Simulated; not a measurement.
Effect of isotropic strain −5.43 % on GaSb

Base system: GaSb in the zinc blende structure (space group F-43m, No. 216; a = 6.1335 Å).

Modification: an isotropic linear strain of −5.43 %, atoms relaxed at fixed cell.

Computed with an electronic-structure code, r2SCAN, PAW, cutoff 500 eV, no spin-orbit coupling, earlier PAW set. Settings: 13×13×13 k-points, 0.05 eV Fermi–Dirac smearing.

```tsv
quantity	base	changed	shift
volume per atom	28.84 Å³	24.40 Å³	-4.448 Å³
space group	F-43m (No. 216)	F-43m (No. 216)	–
shortest interatomic distance	2.656 Å	2.512 Å	-0.144 Å
energy relative to the base (free energy F)	0 meV/atom	+156 meV/atom	+156 meV/atom
pressure	0.00 GPa	13.15 GPa	+13.15 GPa
band gap	0.41 eV	0.83 eV	+0.42 eV
gap character	direct at Γ	indirect, Γ → Γ–X (79 % along)	–
smallest direct gap	0.41 eV	1.75 eV	+1.34 eV
width of the top valence band	3.21 eV	4.07 eV	+0.86 eV
electron mass	0.023 mₑ (at Γ)	1.00 mₑ along k, 0.18 mₑ across (off the special points)	–
hole mass (degenerate bands, along [100])	0.023, 0.26, 0.26 mₑ (at Γ)	0.077, 0.20, 0.20 mₑ (at Γ)	–
valley order (the lowest conduction-band minima on the path, energy above the VBM, named in the base's zone)	Γ 0.41 eV; L along ⟨111⟩ 0.68 eV; a point along ⟨100⟩, about 0.9 Å⁻¹ from Γ 1.10 eV	a point along ⟨100⟩, about 0.8 Å⁻¹ from Γ 0.83 eV; L along ⟨111⟩ 1.11 eV; Γ 1.75 eV	–
```

Final structure:

```
GaSb
1.0
    0.00000     2.90024     2.90024
    2.90024     0.00000     2.90024
    2.90024     2.90024     0.00000
Sb Ga
1 1
Direct
  0.75000   0.75000   0.75000
  0.00000   0.00000   0.00000
```

Cost of the whole job for the changed cell (relaxation, final SCF and bands): very roughly 30 core-seconds.

With Sb present, leaving out spin-orbit coupling can change the band edges. Effective masses come from finite differences of ±0.01 Å⁻¹. Along k means along the line from Γ to the band edge. No phonon test of stability was made.
